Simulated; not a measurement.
The starting structures come from a database of crystals and need not be the phases stable at ambient conditions.

 Where the default PAW files enter, the runs use the earlier of the program's two default sets.

Crystal: GaP (P6_3mc, wurtzite, not sure to be the ambient phase, 4 atoms a cell, 20.2 Å³ an atom); both levels run on this one cell.

Complex bands along the normal of (001) by the program (plane waves, PAW, no spin-orbit coupling). r2SCAN gives a gap of 1.74 eV and a slowest mid-gap decay of 0.122 1/Å.

Problem. What does PBE give on the same cell, and what does that do to the current through 2 nm?

Solution. Gap 1.37 eV, κ = 0.105 1/Å. The mid-gap transmission through 2 nm changes by exp(2 × 20 × (0.122 − 0.105)) = a factor of 2.0 against r2SCAN.

The program is an electronic-structure code.
